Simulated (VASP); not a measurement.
# LiH: stress against strain

LiH (rock salt, Fm-3m, 7.990 Å³/atom and stress up to 0.01 GPa in the relaxed cell, cube axes along x, y and z) under a strain ε along a cube axis (axis z), the other axes held. PBE in VASP (plane waves, PAW), 600 eV, 14×14×14 Γ-centred mesh, Gaussian smearing 0.05 eV; ions are relaxed, or left where forces stay under 0.02 eV/Å, within the symmetry of each cell. Against the start cell, which lies near the measured one, the relaxed cell differs by -5.9 % in volume; the values below rest on it. Stress is positive for a compressed cell.

Here s stands for strain and y for stress zz.

| strain (%) | stress zz (GPa) |
|---|---|
| -3.00 | ? |
| -1.50 | 1.37 |
| -1.00 | 0.89 |
| -0.50 | 0.44 |
| 0.00 | 0.01 |
| 0.50 | -0.41 |
| 1.00 | -0.80 |
| 1.50 | -1.18 |

Fit y against s with a straight line, and predict the withheld value at s = -3.00.

Means: s 0, y 0.046. About the means, the sum of products is -5.9400 and the sum of squares of s is 7.0000; the slope is their ratio. Least squares gives y = 0.046 - 0.8486·s. Residuals (row less fit): 0.051, -0.005, -0.030, -0.036, -0.032, 0.003, 0.047; standard error 0.040 (degrees of freedom: 5). The slope gives the elastic constant C11 = 85 ± 2 GPa (± standard error of the fit, which holds the terms cut off). At the withheld row, y = 0.046 - 0.8486 × (-3.0) = 2.592 GPa. The calculation gives 2.92 GPa, 0.328 GPa above the prediction (8.0 % of the range of y in the table). The row lies outside the fitted rows, so this is an extrapolation. From the scatter of the fitted rows alone, a prediction at this place has a standard error of 0.063 GPa, so the miss is 5.2 times that.

A polynomial of degree 2 through the 12 other runs of the series gives 2.91 there, so most of the miss is curvature that the fit leaves out. Rows are the converged runs of the series near zero and its far end, less any whose ions stayed unrelaxed beside relaxed ones; series whose fitted rows scatter by over a few per cent of the range, as at a crossing or softening among them, aren't shown in this form. Most that stay on the fit to the last digits aren't either.
